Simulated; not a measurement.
Cell and atoms of molten Sb$_{24}$O$_{36}$: The frame is taken from the liquid, at a set temperature of 1700 K (mean kinetic temperature of the stretch 1656 K), run with the CHGNet potential and a short-range wall. O atoms were pushed apart under 1.9 Å during the dynamics, to hinder bonds among them. The volume is set by the preparation, not predicted. It is a model cell: composition and starting density were chosen by hand, and all elements were melted together. The stretch lasted under a few ps.

```yaml
crystal:
  lattice:
    - [10.08991, 0.00000, 0.00000]
    - [0.00000, 10.08991, 0.00000]
    - [0.00000, 0.00000, 10.08991]
  atoms:
    - { symbol: Sb, position: [0.62747, 0.59796, 0.09134] }
    - { symbol: Sb, position: [0.56163, 0.79291, 0.88006] }
    - { symbol: Sb, position: [0.12077, 0.93416, 0.47320] }
    - { symbol: Sb, position: [0.17141, 0.32311, 0.05062] }
    - { symbol: Sb, position: [0.91710, 0.68135, 0.92409] }
    - { symbol: Sb, position: [0.25129, 0.07171, 0.22843] }
    - { symbol: Sb, position: [0.53819, 0.14887, 0.93726] }
    - { symbol: Sb, position: [0.19448, 0.62612, 0.63067] }
    - { symbol: Sb, position: [0.12564, 0.77291, 0.15588] }
    - { symbol: Sb, position: [0.91154, 0.46941, 0.24093] }
    - { symbol: Sb, position: [0.73053, 0.74367, 0.55648] }
    - { symbol: Sb, position: [0.25750, 0.45824, 0.36194] }
    - { symbol: Sb, position: [0.10634, 0.26821, 0.71117] }
    - { symbol: Sb, position: [0.86872, 0.45347, 0.69080] }
    - { symbol: Sb, position: [0.44788, 0.71362, 0.29767] }
    - { symbol: Sb, position: [0.87836, 0.14331, 0.39113] }
    - { symbol: Sb, position: [0.47539, 0.39825, 0.76331] }
    - { symbol: Sb, position: [0.59581, 0.36744, 0.43841] }
    - { symbol: Sb, position: [0.25274, 0.92152, 0.81918] }
    - { symbol: Sb, position: [0.85620, 0.03322, 0.70130] }
    - { symbol: Sb, position: [0.50075, 0.09412, 0.60385] }
    - { symbol: Sb, position: [0.92687, 0.08814, 0.01549] }
    - { symbol: Sb, position: [0.32189, 0.58721, 0.00774] }
    - { symbol: Sb, position: [0.60296, 0.99118, 0.23579] }
    - { symbol: O, position: [0.66970, 0.92656, 0.78201] }
    - { symbol: O, position: [0.64845, 0.66148, 0.71374] }
    - { symbol: O, position: [0.10834, 0.65385, 0.00548] }
    - { symbol: O, position: [0.54714, 0.39723, 0.95023] }
    - { symbol: O, position: [0.46382, 0.51117, 0.39273] }
    - { symbol: O, position: [0.31831, 0.94250, 0.65206] }
    - { symbol: O, position: [0.88736, 0.52587, 0.01602] }
    - { symbol: O, position: [0.72744, 0.04496, 0.08654] }
    - { symbol: O, position: [0.43855, 0.94583, 0.91255] }
    - { symbol: O, position: [0.05054, 0.07308, 0.63358] }
    - { symbol: O, position: [0.64150, 0.75389, 0.38834] }
    - { symbol: O, position: [0.73789, 0.74905, 0.99977] }
    - { symbol: O, position: [0.04006, 0.35949, 0.87613] }
    - { symbol: O, position: [0.82384, 0.17499, 0.83106] }
    - { symbol: O, position: [0.31330, 0.82992, 0.13379] }
    - { symbol: O, position: [0.42590, 0.07438, 0.42856] }
    - { symbol: O, position: [0.54983, 0.79304, 0.15727] }
    - { symbol: O, position: [0.67803, 0.41625, 0.62642] }
    - { symbol: O, position: [0.35152, 0.22472, 0.86448] }
    - { symbol: O, position: [0.90807, 0.96124, 0.43931] }
    - { symbol: O, position: [0.89458, 0.62607, 0.53113] }
    - { symbol: O, position: [0.21744, 0.63581, 0.44987] }
    - { symbol: O, position: [0.13284, 0.14584, 0.02972] }
    - { symbol: O, position: [0.96253, 0.29438, 0.21698] }
    - { symbol: O, position: [0.73403, 0.09727, 0.55303] }
    - { symbol: O, position: [0.09165, 0.12104, 0.39598] }
    - { symbol: O, position: [0.43895, 0.28202, 0.60627] }
    - { symbol: O, position: [0.27731, 0.47384, 0.68278] }
    - { symbol: O, position: [0.17914, 0.53946, 0.21044] }
    - { symbol: O, position: [0.99536, 0.37246, 0.55864] }
    - { symbol: O, position: [0.91338, 0.94354, 0.86894] }
    - { symbol: O, position: [0.26902, 0.26985, 0.23478] }
    - { symbol: O, position: [0.46744, 0.07605, 0.12319] }
    - { symbol: O, position: [0.03663, 0.95533, 0.13858] }
    - { symbol: O, position: [0.32169, 0.74184, 0.83144] }
    - { symbol: O, position: [0.73018, 0.46412, 0.24301] }
```

Level of theory: PBE, scalar-relativistic without spin-orbit coupling (plane waves to 420 eV, PAW). Sampling: the zone centre alone; Fermi-Dirac width 0.1 eV; no spin polarisation.

Question: What static pressure (without the ions' kinetic part) does the frame have on this sampling and cutoff?

Answer: 5.16 GPa

Question: Give the DFT forces beside those of the CHGNet potential, and the mean absolute difference of the components.

Answer: 
| atom | Fx | Fy | Fz | Fx CHGNet | Fy CHGNet | Fz CHGNet |
|---|---|---|---|---|---|---|
| Sb1 | 0.81 | -1.62 | -0.53 | 0.89 | -1.44 | -0.15 |
| Sb2 | 1.31 | 0.08 | -2.21 | 1.20 | 0.30 | -2.03 |
| Sb3 | -1.76 | 1.50 | 0.33 | -1.60 | 1.61 | 0.66 |
| Sb4 | 0.36 | 3.00 | -0.55 | 0.59 | 3.49 | -0.51 |
| Sb5 | -0.51 | 1.60 | -2.40 | -0.24 | 1.87 | -1.97 |
| Sb6 | 0.29 | 0.61 | 0.17 | 0.12 | 0.53 | 0.43 |
| Sb7 | -0.82 | -1.07 | 0.48 | -1.21 | -0.61 | 0.52 |
| Sb8 | -2.62 | 2.91 | 3.22 | -2.60 | 3.26 | 3.25 |
| Sb9 | -0.80 | 1.45 | 3.73 | -0.30 | 1.22 | 2.60 |
| Sb10 | 3.24 | 3.35 | -0.41 | 3.14 | 3.16 | -0.33 |
| Sb11 | 2.42 | 1.22 | 1.56 | 2.72 | 0.85 | 1.64 |
| Sb12 | -0.28 | -2.20 | 1.76 | 0.22 | -2.24 | 1.86 |
| Sb13 | 2.14 | 0.49 | -0.45 | 1.22 | 0.90 | -0.55 |
| Sb14 | -1.21 | 1.99 | -1.29 | -0.54 | 1.45 | -1.18 |
| Sb15 | -1.17 | 0.73 | 1.87 | -0.40 | 0.85 | 1.84 |
| Sb16 | 0.73 | 0.31 | -0.31 | 0.70 | 0.68 | -0.47 |
| Sb17 | -1.11 | 2.03 | 0.89 | -0.85 | 1.02 | 1.12 |
| Sb18 | 0.16 | -0.02 | 0.45 | 0.23 | -0.16 | 0.50 |
| Sb19 | -0.74 | 0.94 | 3.66 | -0.89 | 0.73 | 3.51 |
| Sb20 | -2.03 | -1.56 | 1.63 | -1.08 | -0.30 | 1.20 |
| Sb21 | -0.72 | -2.25 | -0.09 | -0.29 | -2.09 | -0.23 |
| Sb22 | -1.66 | -0.86 | -0.04 | -1.82 | -1.17 | -0.36 |
| Sb23 | -0.17 | 0.60 | -0.48 | -0.71 | 0.65 | -0.74 |
| Sb24 | 1.16 | -0.07 | -0.68 | 0.84 | 0.04 | -0.61 |
| O25 | -0.74 | 0.29 | -0.11 | -0.02 | 0.70 | -0.93 |
| O26 | -0.72 | -0.10 | 0.28 | -0.79 | -0.27 | -0.09 |
| O27 | 0.97 | 0.53 | -1.50 | 1.04 | 0.16 | -1.67 |
| O28 | 0.48 | -0.24 | 1.03 | 0.35 | -0.45 | 0.51 |
| O29 | 0.53 | -0.87 | 0.07 | 0.07 | -0.42 | 0.06 |
| O30 | 0.84 | 0.72 | -3.33 | 0.98 | 0.87 | -3.49 |
| O31 | -1.28 | -1.96 | 2.61 | -1.44 | -2.29 | 2.49 |
| O32 | -0.59 | -0.08 | 0.73 | -0.01 | -0.11 | 0.56 |
| O33 | -0.35 | 1.64 | -0.61 | -0.21 | 1.75 | -0.38 |
| O34 | -1.33 | -0.71 | 1.19 | -1.03 | -0.76 | 1.15 |
| O35 | -1.34 | -0.96 | -0.88 | -1.74 | -1.05 | -0.95 |
| O36 | 1.28 | -0.28 | 0.14 | 0.52 | -0.22 | 0.15 |
| O37 | 0.51 | -0.60 | -0.90 | 0.38 | -0.74 | -0.72 |
| O38 | 0.58 | 0.64 | -1.47 | 0.12 | 0.45 | -0.65 |
| O39 | -1.72 | -0.97 | -0.43 | -1.50 | -0.79 | 0.16 |
| O40 | 0.42 | 0.00 | -0.68 | 0.20 | -0.06 | -0.77 |
| O41 | 1.87 | 1.76 | -0.85 | 1.49 | 1.27 | -1.02 |
| O42 | 0.05 | -0.71 | -1.69 | -0.04 | -0.73 | -1.22 |
| O43 | 1.28 | 0.56 | 0.18 | 1.51 | 0.75 | 0.20 |
| O44 | 0.94 | -2.13 | -0.07 | 0.67 | -2.42 | 0.24 |
| O45 | -1.33 | -1.00 | 1.23 | -1.47 | -0.57 | 1.14 |
| O46 | 0.66 | 0.82 | -1.96 | 0.51 | 0.59 | -2.82 |
| O47 | 1.34 | -2.34 | 0.12 | 0.47 | -2.92 | -0.24 |
| O48 | 0.86 | -2.02 | -0.98 | 0.80 | -1.97 | -0.88 |
| O49 | 0.04 | 1.10 | 0.02 | -0.23 | 0.67 | 0.47 |
| O50 | 0.94 | -0.14 | -1.06 | 1.13 | -0.20 | -1.02 |
| O51 | 0.66 | -0.05 | -1.80 | 0.28 | 0.10 | -1.62 |
| O52 | 0.61 | -2.12 | 0.60 | 1.21 | -2.95 | 0.67 |
| O53 | 1.22 | 0.24 | -1.29 | 0.63 | 0.51 | -1.15 |
| O54 | -0.29 | -0.97 | 1.28 | -0.01 | -0.80 | 1.20 |
| O55 | 1.62 | -0.48 | 0.59 | 1.50 | -0.36 | 0.74 |
| O56 | 0.15 | -0.33 | -1.30 | 0.24 | 0.10 | -0.58 |
| O57 | -0.74 | 1.24 | 0.32 | -0.56 | 1.06 | 0.25 |
| O58 | -0.33 | -0.33 | -0.47 | -0.08 | -0.71 | -0.32 |
| O59 | 0.34 | -2.77 | -0.11 | 0.06 | -2.53 | 0.34 |
| O60 | -4.44 | -0.55 | 0.80 | -4.36 | -0.26 | 0.20 |
(forces in eV/Å)
Mean absolute difference 0.278 eV/Å against an r.m.s. DFT component of 1.35 eV/Å.
